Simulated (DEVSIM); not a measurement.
Structure: abrupt In0.49Ga0.51P p-n junction, at 350 K.

| layer (left to right) | material | thickness (μm) | Nd (cm⁻³) | Na (cm⁻³) | τn (s) | τp (s) |
|---|---|---|---|---|---|---|
| 1 | In0.49Ga0.51P | 2.60 | - | 1.2e15 | 2.7e-8 | 2.7e-8 |
| 2 | In0.49Ga0.51P | 0.990 | 2.1e16 | - | 2.7e-8 | 2.7e-8 |

Left contact: ohmic. Right contact: ohmic. Voltage is applied to the left contact. Recombination: SRH at mid-gap, radiative, Auger. Mobility is constant in doping.

This is a model device: material constants are rounded textbook-type values typed into the input, and sizes, dopings and lifetimes were drawn at random. Values at 300 K; Nc and Nv go as T^1.5, mobilities as T to minus their exponent, the gap by Varshni's rule with the affinity fixed.

```csv
parameter,In0.49Ga0.51P
gap (eV),1.89
affinity (eV),4
permittivity,11.8
Nc (cm⁻³),9e17
Nv (cm⁻³),1.3e19
μn (cm²/Vs),1500
μp (cm²/Vs),80
T exponent of μn,1.66
T exponent of μp,2
B (cm³/s),1e-10
Cn (cm⁶/s),3e-30
Cp (cm⁶/s),3e-30
Varshni α (eV/K),0.0005
Varshni β (K),250
```

DEVSIM, 1D drift-diffusion, Boltzmann statistics, complete ionisation; no tunnelling, impact ionisation, image-force lowering or self-heating.

The temperature was swept, all else fixed.

```json
[
 {"temperature (K)": "250", "dark forward voltage at 100 A/cm² (V)": "1.630", "dark forward voltage at 1 A/cm² (V)": "1.501", "largest field in the device at zero bias (V/cm)": "24000", "potential step across the device at zero bias (V)": "1.640"},
 {"temperature (K)": "300", "dark forward voltage at 100 A/cm² (V)": "1.545", "dark forward voltage at 1 A/cm² (V)": "1.389", "largest field in the device at zero bias (V/cm)": "23000", "potential step across the device at zero bias (V)": "1.553"},
 {"temperature (K)": "350", "dark forward voltage at 100 A/cm² (V)": "1.461", "dark forward voltage at 1 A/cm² (V)": "1.274", "largest field in the device at zero bias (V/cm)": "22000", "potential step across the device at zero bias (V)": "1.462"},
 {"temperature (K)": "400", "dark forward voltage at 100 A/cm² (V)": "1.375", "dark forward voltage at 1 A/cm² (V)": "1.156", "largest field in the device at zero bias (V/cm)": "22000", "potential step across the device at zero bias (V)": "1.369"},
 {"temperature (K)": "450", "dark forward voltage at 100 A/cm² (V)": "1.288", "dark forward voltage at 1 A/cm² (V)": "1.037", "largest field in the device at zero bias (V/cm)": "21000", "potential step across the device at zero bias (V)": "1.274"},
 {"temperature (K)": "500", "dark forward voltage at 100 A/cm² (V)": "1.200", "dark forward voltage at 1 A/cm² (V)": "0.917", "largest field in the device at zero bias (V/cm)": "20000", "potential step across the device at zero bias (V)": "1.177"}
]
```

From the first row to the last the dark forward voltage at 100 A/cm² goes from 1.630 to 1.200. From the first row to the last the dark forward voltage at 1 A/cm² goes from 1.501 to 0.917.
